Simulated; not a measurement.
The parent structure is SiO2 in the β-quartz structure, the high-temperature form of quartz (space group P6_222, No. 180).

```yaml
crystal:
  lattice:
    - [5.05941, 0.00000, 0.00000]
    - [-2.52970, 4.38158, 0.00000]
    - [0.00000, 0.00000, 5.54082]
  atoms:
    - { symbol: Si, position: [0.00000, 0.50000, 0.66667] }
    - { symbol: Si, position: [0.50000, 0.00000, 0.00000] }
    - { symbol: Si, position: [0.50000, 0.50000, 0.33333] }
    - { symbol: O, position: [0.79175, 0.58350, 0.50000] }
    - { symbol: O, position: [0.20825, 0.79175, 0.83333] }
    - { symbol: O, position: [0.41650, 0.20825, 0.16667] }
    - { symbol: O, position: [0.20825, 0.41650, 0.50000] }
    - { symbol: O, position: [0.79175, 0.20825, 0.83333] }
    - { symbol: O, position: [0.58350, 0.79175, 0.16667] }
```

The values are results of Kohn–Sham DFT with the r2SCAN functional, run with PAW and 500 eV plane waves, no spin-orbit coupling, not measurements.

One change was made to it. Results:

The band gap rises by 0.02 eV (6.30 eV → 6.32 eV); the density goes up by 0.015 g/cm³ (2.44 g/cm³ → 2.45 g/cm³); the gap is still indirect.

**Question.** What was done to the base?
A. pressure 30 GPa
B. pressure −2 GPa
C. pressure 0.9 GPa

**Answer.** C, pressure 0.9 GPa. For comparison, the band gap in the other runs: pressure 30 GPa gives 6.10 eV; pressure −2 GPa gives 6.24 eV.

Load acts through the strain it causes; cell and atoms are relaxed under it. All runs are static and keep the β-quartz symmetry, so the SiO4 tetrahedra cannot tilt towards α-quartz, the stable form at low temperature; this makes the crystal stiffer than real quartz. No other phases were tried under pressure.
